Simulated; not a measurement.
Band offsets of MgTe less Sn at a (110) junction, both in the zinc blende type (MgTe held in this type, which need not be the stable form) on the lattice of Sn, plain interfaces, from a 7/7 superlattice relaxed at PBE. Every level ran on that geometry; hybrids on coarser meshes.

Levels used, each named beside its values: PBE (plane waves to 420 eV, PAW); HSE06 (plane waves to 420 eV, PAW); HSE06 with spin-orbit coupling (plane waves to 420 eV, PAW). Geometries and values that name no level are of the first. Values not marked SOC have no spin–orbit coupling. Its k-point mesh 7×5×1, Fermi–Dirac width 0.01 eV. HSE06 ran on meshes of its own (4×3×4, 4×3×5, 4×3×1); its edges and gaps are taken over the mesh and over extra points off it, mostly where PBE has its edges.

| level | valence offset (eV) | conduction offset (eV) | alignment |
|---|---|---|---|
| HSE06 | -1.92 | +0.91 | – |
| HSE06+SOC | -1.88 | – | – |

Q: Why is there no PBE row?

A: Zinc blende (grey) tin is a zero-gap semimetal, its valence and conduction bands touching at Γ. PBE goes further and makes them overlap: its lowest conduction state lies 0.23 eV below the valence top, at another k-point. Band counts then don't tell the edges, so no PBE line-up is given.
